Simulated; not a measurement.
Consider a 16-atom cell of Cu2CdSn(S,Se)4 started in the kesterite structure, site fractions S 0.125, Se 0.875, short-range order -0.14 among the nearest mixed sites of the first mixed sublattice (0 is random, a negative value favours unlike neighbours), space group P1 at the end. Its start:

```xyz
16
Lattice="5.8518 -0.0001 0.0000 -0.0001 5.8520 -0.0024 0.0000 -0.0048 11.6731" Properties=species:S:1:pos:R:3 pbc="T T T"
Cu    -0.0754     0.0813     0.0969
Cu     2.9231     2.9254     5.8167
Cu    -0.0695     2.8478     2.8290
Cu     2.9239    -0.0050     8.7755
Cd     2.9822     0.0440     2.8494
Cd     0.0024     2.9254     8.7687
Sn     0.0029    -0.0033     5.8192
Sn     2.9858     2.8717     0.0619
Se     1.2972     4.3490     1.4170
Se     4.1989     1.4312     7.2700
Se     1.4313     1.6407     4.3614
Se     4.3548     4.5642    10.2884
Se     1.6536     4.4146     7.2689
S      4.5903     1.5082     1.4219
Se     1.4918     1.2794    10.2903
Se     4.4170     4.2031     4.3623
```

Computed with PBE (plane waves to 420 eV, PAW). No spin–orbit coupling. Its k-point mesh 4×4×2, Fermi–Dirac width 0.01 eV.

Q: Predict the alloy's volume, bond lengths and gap.

A: 
- volume per atom: 24.92 Å³
- Cu–Se bonds (within 1.22 times the sum of covalent radii): 2.448 Å on average, from 2.427 to 2.478 (14)
- Cd–Se bonds (within 1.22 times the sum of covalent radii): 2.676 Å on average, from 2.670 to 2.681 (7)
- Se–Sn bonds (within 1.22 times the sum of covalent radii): 2.631 Å on average, from 2.626 to 2.638 (7)
- Cu–S bonds (within 1.22 times the sum of covalent radii): 2.294 Å on average, from 2.286 to 2.303 (2)
- PBE gap over the mesh and listed points off it: closed or nearly so
